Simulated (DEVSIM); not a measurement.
System: abrupt In0.49Ga0.51P p-n junction, at 300 K.

```
layer (left to right)       material  thickness (μm)  Nd (cm⁻³)  Na (cm⁻³)  τn (s)  τp (s)
---------------------  -------------  --------------  ---------  ---------  ------  ------
1                      In0.49Ga0.51P            1.50          -     1.4e17  9.4e-9  9.4e-9
2                      In0.49Ga0.51P            2.20     2.8e14          -  9.4e-9  9.4e-9
```

Left contact: ohmic. Right contact: ohmic. Voltage is applied to the left contact. Recombination: SRH at mid-gap, radiative. Mobility is μmin + (μ − μmin)/(1 + (N/Nref)^α).

This is a model device: material constants are rounded textbook-type values typed into the input, and sizes, dopings and lifetimes were drawn at random. Values at 300 K.

```tsv
parameter	In0.49Ga0.51P
gap (eV)	1.89
affinity (eV)	4
permittivity	11.8
Nc (cm⁻³)	9e17
Nv (cm⁻³)	1.3e19
μn (cm²/Vs)	1500
μp (cm²/Vs)	80
μn,min	400
μp,min	15
Nref,n	2e16
Nref,p	1.5e17
αn	0.7
αp	0.8
B (cm³/s)	1e-10
```

Simulated with DEVSIM: 1D drift-diffusion, Boltzmann statistics, complete ionisation; no tunnelling, impact ionisation, image-force lowering or self-heating.

The thickness of layer 2 was swept, all else fixed.

```
thickness of layer 2 (μm)  dark forward voltage at 1 A/cm² (V)  dark forward voltage at 100 A/cm² (V)  largest field in the device at zero bias (V/cm)
-------------------------  -----------------------------------  -------------------------------------  -----------------------------------------------
0.44                                                     1.346                                  1.568                                            37000
0.77                                                     1.381                                  1.598                                            27000
1.3                                                      1.409                                  1.620                                            23000
2.2                                                          …                                      …                                            22000
3.7                                                      1.435                                  1.662                                            22000
6.6                                                      1.440                                  1.723                                            22000
11                                                       1.446                                  1.895                                            22000
```

Problem. What belongs in the gaps?

Solution. 
- 2.2, dark forward voltage at 1 A/cm² (V): 1.426
- 2.2, dark forward voltage at 100 A/cm² (V): 1.638
